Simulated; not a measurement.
**Unnamed-code run on LiRhF6 (R-3, 8 atoms in the cell): self-consistent single point**

Method: PBEsol, default PAW files made with PBE (plane waves; the unnamed code).

Input as run:

Unnamed-code input:
```yaml
crystal:
  lattice:
    - [2.510090, 1.449201, 4.519600]
    - [-2.510090, 1.449201, 4.519600]
    - [0.000000, -2.898402, 4.519600]
  atoms:
    - { symbol: Li, position: [0.500000, 0.500000, 0.500000] }
    - { symbol: Rh, position: [0.000000, 0.000000, 0.000000] }
    - { symbol: F, position: [0.235200, 0.890200, 0.636100] }
    - { symbol: F, position: [0.636100, 0.235200, 0.890200] }
    - { symbol: F, position: [0.890200, 0.636100, 0.235200] }
    - { symbol: F, position: [0.764800, 0.109800, 0.363900] }
    - { symbol: F, position: [0.363900, 0.764800, 0.109800] }
    - { symbol: F, position: [0.109800, 0.363900, 0.764800] }
basis:
  ecutwfc: 420.0
kpoints:
  mp_grid: { grid: [7, 7, 7] }
hamiltonian:
  xc: pbesol
  pseudopotentials: { kind: paw }
scf:
  occupations: { method: fermi_dirac, width: 0.05 }
output:
  forces: true
  eigenvalues: true
  stress: true
```

Output (repeated stretches shortened):

```
WARN dft: RAYON_NUM_THREADS=1 ignored (pool sized by the plan → 1); use --threads N
Pseudopotentials: kind: paw
Pseudopotential: Li, paw, valence charge 3
Pseudopotential: Rh, paw, valence charge 17
Pseudopotential: F, paw, valence charge 7
Crystal: 8 atoms, lattice volume = 98.644 Å³
Basis set: ecut = 420 eV, 1911 PW (Γ), exchange–correlation on 72×72×72 points (8 copies of the dense FFT grid, shifted against one another)
Bands: 39, of which v1, the nominal top of the filled ones, is band 31 counted from 1 (30 counted from 0)
Symmetry: 6 space group operations
Space group: R-3 (ITA 148), of the structure as read, at distance tolerance 4.6e-5 Å
k-points: 60 of 343
PAW frozen core: Rh, regenerated for the run's functional, and the local potential with it
PAW frozen core: F, regenerated for the run's functional, and the local potential with it
Initial density: superposition of atomic densities (neutral atoms: chi_scale 0, normalization atom), corrected by the library's trained network
Initial wavefunctions: pseudopotential atomic-orbital guess
Eigensolver: davidson
Functional: x = pbesol(κ = 0.804, μ = 0.12345679012345678), c = pbesol(β = 0.046)
SCF iter   1: F=—  HF=-11342.097331 eV  |F-HF|=—  |Δ(HF+E_count)|=         —  Δρ=1.42e-2  dr2=1.35e-1  ethr=1.77e-3  ⟨swp⟩=6.4  Hψ=9764  notcnv=0  defer=23
all-band conjugate gradients solve this SCF's bands
preconditioner: auto → LDOS
SCF iter   2: F=—  HF=-11342.067766 eV  |F-HF|=—  |Δ(HF+E_count)|=   2.96e-2  Δρ=6.65e-3  dr2=3.42e-2  ethr=2.18e-4  ⟨swp⟩=2.0  Hψ=4373  notcnv=0  defer=132
SCF iter   3: F=—  HF=-11342.069596 eV  |F-HF|=—  |Δ(HF+E_count)|=   1.83e-3  Δρ=5.15e-3  dr2=3.03e-2  ethr=5.51e-5  ⟨swp⟩=3.0  Hψ=4386  notcnv=0  defer=132
SCF iter   4: F=—  HF=-11342.070011 eV  |F-HF|=—  |Δ(HF+E_count)|=   4.15e-4  Δρ=6.78e-3  dr2=2.81e-2  ethr=4.89e-5  ⟨swp⟩=1.0  Hψ=2208  notcnv=0  defer=132
SCF iter   5: F=—  HF=-11342.067871 eV  |F-HF|=—  |Δ(HF+E_count)|=   2.14e-3  Δρ=3.35e-3  dr2=1.47e-2  ethr=4.52e-5  ⟨swp⟩=1.0  Hψ=2208  notcnv=0  defer=132
SCF iter   6: F=—  HF=-11342.066517 eV  |F-HF|=—  |Δ(HF+E_count)|=   1.35e-3  Δρ=1.41e-3  dr2=3.29e-3  ethr=2.38e-5  ⟨swp⟩=1.0  Hψ=2208  notcnv=0  defer=132
SCF iter   7: F=—  HF=-11342.066178 eV  |F-HF|=—  |Δ(HF+E_count)|=   3.39e-4  Δρ=2.46e-4  dr2=6.91e-5  ethr=5.30e-6  ⟨swp⟩=2.0  Hψ=2346  notcnv=0  defer=132
SCF iter   8: F=—  HF=-11342.066190 eV  |F-HF|=—  |Δ(HF+E_count)|=   1.26e-5  Δρ=3.21e-5  dr2=4.46e-7  ethr=1.11e-7  ⟨swp⟩=2.0  Hψ=3056  notcnv=0  defer=132
SCF iter   9: F=-11342.066191 eV  HF=-11342.066191 eV  |F-HF|=1.80e-8  |Δ(HF+E_count)|=   6.33e-7  Δρ=5.72e-6  dr2=2.44e-8  ethr=1.61e-10  ⟨swp⟩=9.8  Hψ=10568  notcnv=0
SCF 1 converged in 9 iterations: F = -11342.066191 eV  dr2 = 2.44e-8
SCF converged after 9 iterations
Free energy (F): -11342.066191 eV
Harris-Foulkes:  -11342.066191 eV  (|F-HF|=1.80e-8)
Internal energy: -11341.953389 eV  (E = F + TS)
E sigma→0 (E₀):  -11342.009790 eV
Entropy (-TS):   -0.112802 eV (-14.100 meV/atom)
Fermi energy:    2.311620 eV
--- Per-component energies (eV) ---
  E_band       = -789.917167
  E_kinetic    = 1817.617508
  E_local      = -7101.019642  (includes V_loc(G=0)·N_el)
  E_nonlocal   = 761.899922
  E_hartree    = 2646.653481
  E_xc         = -696.386487
  E_vxc        = -891.260088  (∫ρ·V_xc dr)
  E_paw        = -4700.244168  (= ΣΔE_a)
  E_vpaw       = -670.476822  (= ΣTr[D̂ρ^β])
  E_aug_tail   = 0.012515  (compensation charges beyond the density's cutoff)
  E_ewald      = -4071.017374
  E_core_change = 0.530856  (= ΣΔE_core)
  E_smearing   = -0.112802  (= −TS)
  E_closure    = 0.000000  (closes the sum)
  Σ components = -11342.066191   (vs F -11342.066191, Δ=0.00e0)
--- Forces (eV/Å), atoms counted from 1 ---
  atom   1  Li     0.00000000     0.00000000     0.00000000
  atom   2  Rh    -0.00000000     0.00000000    -0.00000000
  atom   3  F      0.22756220     0.25951531    -0.21335551
  atom   4  F     -0.33852795     0.06731699    -0.21335551
  atom   5  F      0.11096576    -0.32683230    -0.21335551
  atom   6  F     -0.22756220    -0.25951531     0.21335551
  atom   7  F      0.33852795    -0.06731699     0.21335551
  atom   8  F     -0.11096576     0.32683230     0.21335551
  max |Σ_I F_I| component: 5.55e-17 eV/Å
--- Stress (GPa, compression-positive) ---
        2.033752      -0.000003       0.000000
        0.000003       2.033752      -0.000000
        0.000000      -0.000000       1.397847
  P = ⅓ Tr σ = 1.8218 GPa (18.218 kbar)
  The stress holds the Pulay correction. Without it, at fixed plane waves, as pw.x and ABINIT print it: P = 0.9905 GPa
--- Band table (eV; the first three rows and the last of 60) ---
  k-point 0: bands = ["-77.8935", "-45.8066", "-45.7457", "-45.7457", "-39.6427", "-20.1372", "-19.6104", "-19.6104", "-19.2778", "-19.2221", "-19.2221", "-4.1708", "-4.1708", "-3.4227", "-3.1396", "-3.1396", "-3.0779", "-2.0465", "-2.0465", [...]
  k-point 1: bands = ["-77.8935", "-45.8066", "-45.7457", "-45.7457", "-39.6427", "-20.1073", "-19.6220", "-19.6141", "-19.2747", "-19.2455", "-19.2193", "-4.2095", "-4.1883", "-3.3714", "-3.2069", "-3.1225", "-3.0439", "-2.0482", "-1.8985", [...]
  k-point 2: bands = ["-77.8935", "-45.8066", "-45.7458", "-45.7457", "-39.6427", "-20.0310", "-19.6450", "-19.6214", "-19.3382", "-19.2442", "-19.2102", "-4.2954", "-4.2409", "-3.3342", "-3.2390", "-3.0208", "-2.9073", "-2.0897", "-1.6973", [...]
  k-point 59: bands = ["-77.8935", "-45.8067", "-45.7457", "-45.7457", "-39.6427", "-19.9559", "-19.6474", "-19.6298", "-19.4279", "-19.2303", "-19.2086", "-4.3812", "-4.3599", "-3.2175", "-3.0172", "-2.9856", "-2.7045", "-1.7995", "-1.6201", [...]
```

The run converged in 9 iterations.

The starting cell comes from a database of published, mostly measured structures (it also holds non-ambient and calculated ones), without a prior relaxation at this level. Spin polarisation is off, so the result is a non-magnetic metal. Rh(V) has a partly filled 4d shell (low-spin d⁴) and can carry a moment. A spin-polarised state, not tried here, may lie lower. The unnamed code's pressure includes its estimate of the finite-basis (Pulay) stress. Without the estimate this run gives 0.99 GPa.
